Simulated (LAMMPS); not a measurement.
Symmetric tilt boundaries about [001] in Ni3Al (L1_2) at 0 K, each the lowest of many starting structures.

Model: classical force field (static), pair style meam, file MoCoNiVFeAlCr_2nn.meam; code LAMMPS.

| rotation (°) | energy | Σ | excess volume | plane |
|---|---|---|---|---|
| 22.6 | 1.36 J/m² | 13 | 0.22 Å | (510) |
| 28.1 | 1.41 J/m² | 17 | 0.32 Å | (410) |
| 36.9 | 1.34 J/m² | 5 | 0.43 Å | (310) |
| 53.1 | 1.08 J/m² | 5 | 0.36 Å | (210) |
| 67.4 | 1.33 J/m² | 13 | 0.32 Å | (320) |
| 73.7 | 1.11 J/m² | 25 | 0.26 Å | (430) |

Caution (row 22.6): the lowest energy was reached by under three starts, so a lower structure may have been missed.

Caution (row 67.4): this cell holds 180 Al and 546 Ni atoms, slightly richer in Ni than Ni3Al, so its energy depends on the chemical potentials taken for Ni and Al and isn't strictly comparable with the other rows, whose cells are stoichiometric.
